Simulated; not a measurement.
An input (PBE, PAW, cutoff 420 eV, scalar-relativistic without spin-orbit coupling):

Input:
```yaml
crystal:
  lattice:
    - [4.6796679977, 0, 0]
    - [0, 6.6180499498, 0]
    - [0, 0, 26.6991699943]
  atoms:
    - { symbol: Te, position: [0.75, 0.5, 0.2809076088] }
    - { symbol: Cd, position: [0.25, 0.25, 0.2809076088] }
    - { symbol: Te, position: [1.25, 1, 0.3685445653] }
    - { symbol: Cd, position: [0.75, 0.75, 0.3685445653] }
    - { symbol: Te, position: [1.75, 1.5, 0.4561815218] }
    - { symbol: Cd, position: [1.25, 1.25, 0.4561815218] }
    - { symbol: Te, position: [2.25, 2, 0.5438184782] }
    - { symbol: Cd, position: [1.75, 1.75, 0.5438184782] }
    - { symbol: Te, position: [2.75, 2.5, 0.6314554347] }
    - { symbol: Cd, position: [2.25, 2.25, 0.6314554347] }
    - { symbol: Te, position: [3.25, 3, 0.7190923912] }
    - { symbol: Cd, position: [2.75, 2.75, 0.7190923912] }
basis: { ecutwfc: 420, ecutrho_ratio: 4, xc_grid: 2, fft_grid_basis: typed }
kpoints: { mp_grid: { grid: [7, 5, 1] } }
hamiltonian:
  xc: pbe
  dispersion: none
  pseudopotentials: { kind: paw }
scf: { occupations: { method: fermi_dirac, width: 0.05 }, convergence: { dr2_threshold: 0.0000000012 } }
relax: { f_tol: 0.01, max_steps: 50 }
output: { forces: true, stress: true }
checkpoint: { write: state.ck, write_every: 1000 }
```

**Question.** Which symmetry and how many k-points will the program report, and about how many plane waves at Γ?

**Answer.** Space group Pmn21 (ITA 31) with 4 operations, k-points 12 of 35, and 16161 plane waves at Γ.

Stability against distortions was not tested. The cell was made from CdTe in the zinc blende structure (space group F-43m, No. 216) by this change: a free-standing slab of 6 layers (12 atoms, 2 a layer) is cut normal to [110], with 15 Å of vacuum and the in-plane cell held at bulk.
